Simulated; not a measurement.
The parent structure is Sn in the diamond structure (space group Fd-3m, No. 227; relaxed with 0.1 eV smearing).

```
Sn
1.0
    0.00000     3.32808     3.32808
    3.32808     0.00000     3.32808
    3.32808     3.32808     0.00000
Sn
2
Direct
  0.00000   0.00000   0.00000
  0.25000   0.25000   0.25000
```

Cartesian axes are those of the cell as printed.

Computed with DFT with PBE, PAW potentials and a 420 eV plane-wave cutoff, no spin-orbit coupling.

The change: a pure shear with ε_xy = ε_yx = 0.0143, atoms relaxed at fixed cell.

**Question.** Predict the stress tensor and what it implies for the stiffness.

**Answer.** Stress of the strained cell less that of the base (GPa, compression positive):
```
    0.0    -0.7     0.0
   -0.7     0.0     0.0
    0.0     0.0     0.0
```

Then −Δσ/γ with γ = 2ε = 0.0286 gives secant stiffness values (nonlinear terms included at this strain): C66 ≈ 25 GPa.

No phonon test of stability was made.
